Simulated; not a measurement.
Surface: alpha-Al2O3(0001), fully hydroxylated, (sqrt3 x sqrt3)R30 cell, 3 oxygen layers, lowest OH layer fixed; cell 8.3 x 8.3 Å at 120°; about 4 Å thick over the host's atoms, 18 atoms held. Computed with PBE-D3(BJ) (plane waves to 420 eV, PAW). Sampling: 1x1x1 k points. The slab states were run without spin polarisation. Results hold for this slab, coverage and mesh. No zero-point or entropy terms are included. Each state was relaxed from one prepared geometry.

End state of this step: H2O attacks the fragment of GeH4 (once exchanged) and H2 forms. Atoms near the product:

```
atom     x (Å)   y (Å)  z (Å)
------  ------  ------  -----
O(2)    -4.098  -1.314  6.190
O(4)    -6.317   0.036  6.170
O(5)    -1.564   0.059  6.194
O(7)    -4.010   1.290  6.170
Al(14)  -4.791  -0.011  4.988
H(48)   -6.341  -3.070  7.104
H(50)   -3.123  -1.314  6.243
H(52)   -5.925   0.214  7.037
H(53)   -1.386   0.374  7.089
H(55)   -4.517   2.121  6.144
Ge(a0)  -3.890  -4.211  8.015
H(a2)   -4.561  -5.531  8.430
H(a3)   -4.534  -2.951  8.626
H(a4)   -4.829  -0.056  9.159
O(b0)   -2.159  -4.221  8.526
H(b1)   -4.508  -0.322  8.528
H(b2)   -1.778  -4.896  7.906
```

Question: What energy does it take to move H2 into the gas, one a cell, with the surface relaxed behind it, and what are its closest contacts before it leaves?

Answer: 0.13 eV. Its closest contacts to the rest of the cell: H(b1)...H(52) 2.13 Å, H(a4)...H(52) 2.40 Å, H(b1)...O(2) 2.57 Å.
